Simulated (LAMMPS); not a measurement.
SiC (zinc blende) at 3040 K and zero pressure, started from the crystal, with several potentials, in cells of their own sizes.

The levels:
- MEAM SiC.meam: classical MD, pair style meam, file SiC.meam (LAMMPS)
- SiC.edip: classical MD, pair style edip/multi, file SiC.edip (LAMMPS)
- SiC.gw: classical MD, pair style gw, file SiC.gw (LAMMPS)
- SiC.vashishta: classical MD, pair style vashishta, file SiC.vashishta (LAMMPS); P. Vashishta, R. K. Kalia, A. Nakano, and J. P. Rino. J. Appl. Phys. 101, 103515 (2007).
- SiCGe.tersoff-Si(D)-C: classical MD, pair style tersoff, file SiCGe.tersoff (SiCGe.tersoff-Si(D)-C) (LAMMPS); Tersoff, Phys Rev B, 39, 5566 (1989)
- SiC_1994.tersoff: classical MD, pair style tersoff, file SiC_1994.tersoff (LAMMPS); Tersoff, Phys Rev B, 49, 16349 (1994)
- SiC_Erhart-Albe.tersoff: classical MD, pair style tersoff, file SiC_Erhart-Albe.tersoff (LAMMPS); Erhart and Albe, Phys Rev B, 71, 035211 (2005)

| potential | state | volume | first peak of g(r), C-Si | coordination number of C by Si | mean phonon frequency | rough cost (ms per atom and simulated ps) |
|---|---|---|---|---|---|---|
| SiC.edip | liquid | 14.59 ± 0.10 Å³/atom | 1.96 Å, height 3.3 | 2.43 (counted to 2.50 Å) | 14.9 THz | 3 to 10 |
| MEAM SiC.meam | crystal; no diffusion seen in 21 ps | 11.522 ± 0.002 Å³/atom | 1.94 Å, height 8.7 | 4.00 (counted to 2.74 Å) | 24.3 THz | 10 to 30 |
| SiC.gw | crystal; no diffusion seen in 30 ps | 10.614 ± 0.002 Å³/atom | 1.89 Å, height 6.0 | 3.98 (counted to 2.50 Å) | 17.0 THz | 3 to 10 |
| SiCGe.tersoff-Si(D)-C | crystal; no diffusion seen in 30 ps | 11.301 ± 0.002 Å³/atom | 1.92 Å, height 6.5 | 4.00 (counted to 2.82 Å) | 21.0 THz | 3 to 10 |
| SiC_1994.tersoff | crystal; no diffusion seen in 30 ps | 11.113 ± 0.002 Å³/atom | 1.91 Å, height 6.9 | 4.00 (counted to 2.70 Å) | 22.4 THz | 3 to 10 |
| SiC_Erhart-Albe.tersoff | crystal; no diffusion seen in 30 ps | 11.336 ± 0.002 Å³/atom | 1.92 Å, height 6.4 | 4.00 (counted to 2.82 Å) | 20.2 THz | 3 to 10 |
| SiC.vashishta | crystal; no diffusion seen in 30 ps | 11.722 ± 0.005 Å³/atom | 1.88 Å, height 5.5 | 3.99 (counted to 2.78 Å) | 15.3 THz | 10 to 30 |

Costs are rough: whole-run CPU time with set-up and analysis, from shared machines, in bands a factor of about three wide.

Caution (all rows): a run this short can hold a crystal over, or a liquid under, the potential's own melting point, which these runs don't give.

States go by the mean squared displacement: a species diffuses where it passes 1.5 Å², still rises and gives D over 1e-6 cm²/s; a crystal has left its structure where atoms lie 0.35 Å off their sites on average or a cubic box changes its shape by 3 %, or the axial ratios of another lie 8 % off the starting cell's, which the potential's own relaxation can also do.

The ± values are statistical; the model's systematic error is not in them.
